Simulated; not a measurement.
TeO2 (P4₁2₁2, No. 92), treated with PBEsol+SOC (PAW).

Settings: plane-wave cutoff 520 eV, 6×6×4 k mesh (along the axes of the cell as run), Fermi–Dirac smearing 0.01 eV, PAW data made under PBE.

Cell (relaxed with PBEsol):

```cif
data_O8Te4
_chemical_formula_sum 'Te4 O8'
_space_group_name_H-M_alt 'P 1'
_space_group_IT_number 1
_cell_length_a 4.83729
_cell_length_b 4.83729
_cell_length_c 7.46942
_cell_angle_alpha 90.000
_cell_angle_beta 90.000
_cell_angle_gamma 90.000
loop_
_space_group_symop_operation_xyz
  'x, y, z'
loop_
_atom_site_label
_atom_site_type_symbol
_atom_site_fract_x
_atom_site_fract_y
_atom_site_fract_z
_atom_site_occupancy
Te1 Te 0.97940 0.97940 0.50000 1
Te2 Te 0.52060 0.47940 0.75000 1
Te3 Te 0.02060 0.02060 0.00000 1
Te4 Te 0.47940 0.52060 0.25000 1
O1 O 0.74968 0.85839 0.30714 1
O2 O 0.64161 0.24968 0.55714 1
O3 O 0.25032 0.14161 0.80714 1
O4 O 0.35839 0.75032 0.05714 1
O5 O 0.24968 0.64161 0.44286 1
O6 O 0.14161 0.25032 0.19286 1
O7 O 0.75032 0.35839 0.94286 1
O8 O 0.85839 0.74968 0.69286 1
```

Q: Give the computed band gap, smallest direct gap on the k points sampled and direct gap at Γ.

A: 
- band gap = 2.76 eV (indirect)
- smallest direct gap on the k points sampled = 2.86 eV
- direct gap at Γ = 3.44 eV

Computed values are for the static lattice.

It cost roughly 4 core-minutes of CPU time.
